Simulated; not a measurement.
**A computed series for WS2: response to strain**

Base system: WS2 (space group P6_3/mmc, No. 194; a = 3.115 Å, c = 11.772 Å; layered, stacked along the Cartesian z axis). Axes: x lies along a and z along c of the hexagonal cell.

Strains are applied to the cell and any free atomic positions relax; under biaxial strain the out-of-plane vector relaxes too.

Calculations: plane-wave PAW DFT at the PBEsol-D3(BJ) level (unnamed code 420 eV), without spin-orbit coupling.

```tsv
case	out-of-plane strain	hole mass	smallest direct gap
base	–	0.96 mₑ along c, 0.46 mₑ across (at Γ)	1.92 eV
biaxial strain +0.60 %, plane normal [001], relaxed out of plane	-0.19 %	1.0 mₑ out of plane, 0.43 mₑ in plane (at Γ)	1.83 eV
biaxial strain +1.20 %, plane normal [001], relaxed out of plane	-0.38 %	1.1 mₑ out of plane, 0.41 mₑ in plane (at Γ)	1.75 eV
biaxial strain +1.80 %, plane normal [001], relaxed out of plane	-0.57 %	1.2 mₑ out of plane, 0.39 mₑ in plane (at Γ)	1.67 eV
biaxial strain +2.40 %, plane normal [001], relaxed out of plane	-0.75 %	1.3 mₑ out of plane, 0.37 mₑ in plane (at Γ)	1.60 eV
```

Spin-orbit coupling, missing from the scalar runs, can matter with W. Masses are band curvatures over ±0.01 Å⁻¹ around the edge. Whether these cells are dynamically stable was not tested.
